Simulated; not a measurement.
Start of a relaxation of a bare Rh wire along [110], 19 atoms a period:

```
CELL_PARAMETERS angstrom
     22.00000     0.00000     0.00000
      0.00000    19.00000     0.00000
      0.00000     0.00000     2.70822
ATOMIC_POSITIONS crystal
  Rh 0.25380 0.50000 0.00000
  Rh 0.31535 0.39921 0.50000
  Rh 0.31535 0.60079 0.50000
  Rh 0.37690 0.29842 0.00000
  Rh 0.37690 0.50000 0.00000
  Rh 0.37690 0.70158 0.00000
  Rh 0.43845 0.39921 0.50000
  Rh 0.43845 0.60079 0.50000
  Rh 0.50000 0.29842 0.00000
  Rh 0.50000 0.50000 0.00000
  Rh 0.50000 0.70158 0.00000
  Rh 0.56155 0.39921 0.50000
  Rh 0.56155 0.60079 0.50000
  Rh 0.62310 0.29842 0.00000
  Rh 0.62310 0.50000 0.00000
  Rh 0.62310 0.70158 0.00000
  Rh 0.68465 0.39921 0.50000
  Rh 0.68465 0.60079 0.50000
  Rh 0.74620 0.50000 0.00000
```

Method: PBE (plane waves to 420 eV, PAW). Mesh 1×1×24. No spin polarisation, so a magnetic state wasn't tested. It repeats along c; a and b span vacuum. An idealised model, cut from the bulk lattice. Fermi–Dirac width 0.05 eV. Atoms and the period are free.

What does it relax into, and how much energy is released?

The free energy falls by 0.583 eV a period.

```
CELL_PARAMETERS angstrom
     22.00000     0.00000     0.00000
      0.00000    19.00000     0.00000
      0.00000     0.00000     2.65715
ATOMIC_POSITIONS crystal
  Rh 0.26084 0.50000 0.00000
  Rh 0.31771 0.39918 0.50000
  Rh 0.31771 0.60082 0.50000
  Rh 0.37890 0.30254 0.00000
  Rh 0.37878 0.50000 0.00000
  Rh 0.37890 0.69746 0.00000
  Rh 0.43943 0.39940 0.50000
  Rh 0.43943 0.60060 0.50000
  Rh 0.50000 0.30023 0.00000
  Rh 0.50000 0.50000 0.00000
  Rh 0.50000 0.69977 0.00000
  Rh 0.56057 0.39940 0.50000
  Rh 0.56057 0.60060 0.50000
  Rh 0.62110 0.30254 0.00000
  Rh 0.62122 0.50000 0.00000
  Rh 0.62110 0.69746 0.00000
  Rh 0.68229 0.39918 0.50000
  Rh 0.68229 0.60082 0.50000
  Rh 0.73916 0.50000 0.00000
```
